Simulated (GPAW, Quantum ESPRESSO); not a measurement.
# Ce2NiRu3 (R-3m, 6 atoms in the cell) computed with different codes at matched settings

Self-consistent single point.

```yaml
crystal:
  lattice:
    - [2.61223, -1.50817, 4.10281]
    - [0.00000, 3.01634, 4.10281]
    - [-2.61223, -1.50817, 4.10281]
  atoms:
    - { symbol: Ce, position: [0.37534, 0.37534, 0.37534] }
    - { symbol: Ce, position: [0.62466, 0.62466, 0.62466] }
    - { symbol: Ni, position: [0.00000, 0.00000, 0.00000] }
    - { symbol: Ru, position: [0.50000, 0.00000, 0.00000] }
    - { symbol: Ru, position: [0.00000, 0.50000, 0.00000] }
    - { symbol: Ru, position: [0.00000, 0.00000, 0.50000] }
```

Shared settings, as Quantum ESPRESSO writes them: occupations = smearing; smearing = fd; degauss = 0.0073499 Ry; K_POINTS = automatic 3 3 3 0 0 0. Potentials and cutoffs stand in the table.

| code | model | pressure (GPa) | largest force (eV/Å) | cutoff |
|---|---|---|---|---|
| Quantum ESPRESSO | LDA (PZ), SSSP 1.1.2 efficiency (PBE) pseudopotentials | 0.69 | 0.134 | 60 Ry |
| GPAW | LDA (Perdew-Wang 92), GPAW PAW datasets LDA (gpaw-data 1.0.1) | 0.59 | 0.121 | 850 eV |

On Quantum ESPRESSO's run: spin-orbit coupling is off. Spin polarisation is off. The f electrons are in the valence without U or exact exchange, which can misplace them near the Fermi level. Spin-orbit terms, which matter for f shells, are left out.

The spread over the programs that give each value: pressure within 0.10 GPa; largest force within 0.013 eV/Å.

On the base mesh (5 5 5 0 0 0) the same programs gave: Quantum ESPRESSO pressure 0.77 GPa, largest force 0.056 eV/Å; GPAW pressure 0.64 GPa, largest force 0.044 eV/Å. The forces in the table are thus not converged with the k-mesh: both programs more than halve them on the denser mesh, a far larger change than the difference between the programs.

The starting cell comes from a database of computed structures (which also holds hypothetical and non-ambient phases and stackings), without a prior relaxation at this level. Its lattice was rescaled by a random factor within 2.5 % of one.

Left out of this page: unnamed code (with a known weakness of the program); Elk (not drawn, or without a comparable value).
